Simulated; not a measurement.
Response to strain in TiPt3

Take TiPt3 in the Cu3Au type structure (space group Pm-3m, No. 221; relaxed with 0.1 eV smearing) as the base.

```
CELL_PARAMETERS angstrom
      3.94819     0.00000     0.00000
      0.00000     3.94819     0.00000
      0.00000     0.00000     3.94819
ATOMIC_POSITIONS crystal
  Ti 0.00000 0.00000 0.00000
  Pt 0.00000 0.50000 0.50000
  Pt 0.50000 0.00000 0.50000
  Pt 0.50000 0.50000 0.00000
```

Cartesian axes are those of the cell as printed.

Strains are applied to the cell and any free atomic positions relax; under biaxial strain the out-of-plane vector relaxes too.

All numbers come from Kohn–Sham DFT with the PBE functional, run with PAW and 420 eV plane waves, no SOC.

| biaxial strain, plane normal [111], relaxed out of plane (%) | out-of-plane strain (%) |
|---|---|
| -2.5 | 1.80 |
| -2 | 1.43 |
| -1.5 | ? |
| -1 | 0.71 |
| -0.5 | 0.35 |
| 0 | 0.00 |

Question: Fit ε⊥ = −νε + γε² (strains in %) to the rows shown and predict the withheld row.

Answer: Least squares on the printed values gives ν = 0.70 (the biaxial Poisson response) and γ = 0.008 (largest residual 0.00 %); this predicts 1.07 %, and the run gives 1.07 %, in agreement.

No phonon test of stability was made. All final runs are without spin polarisation.
